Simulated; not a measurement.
Take CdSe in the wurtzite structure (space group P6_3mc, No. 186; a = 4.383 Å, c = 7.154 Å) as the base.

Level of theory: PBE, PAW, cutoff 420 eV, no spin-orbit coupling.

Base values:

| Item | Result |
|---|---|
| Gap between the host's bands | 0.54 eV |
| Gap character | direct at Γ |

Now apply this change: electron doping at 3.0×10^21 cm⁻³ (0.357 per cell), with a uniform compensating background at fixed cell and a 300 K Fermi–Dirac width.

### Question
What does the calculation give for the gap between the host's bands after the change?

### Answer
The gap between the host's bands falls by 0.08 eV, from 0.54 eV to 0.46 eV.

### Question
Estimate the effect on the Fermi level from band edge.

### Answer
The Fermi level relative to the doped band's edge (positive inside the band; to 0.05 eV) comes out as +2.05 eV.

### Question
How does this affect the gap character?

### Answer
The gap character remains direct at Γ.

### Question
What does the calculation give for the largest internal atomic displacement after the change?

### Answer
The largest internal atomic displacement amounts to 0.003 Å.

Charged cell with a jellium background: band edges are those of the host's band count, energies are not comparable with the neutral cell, and many-body gap narrowing is missing. Stability against distortions to lower symmetry was not tested.
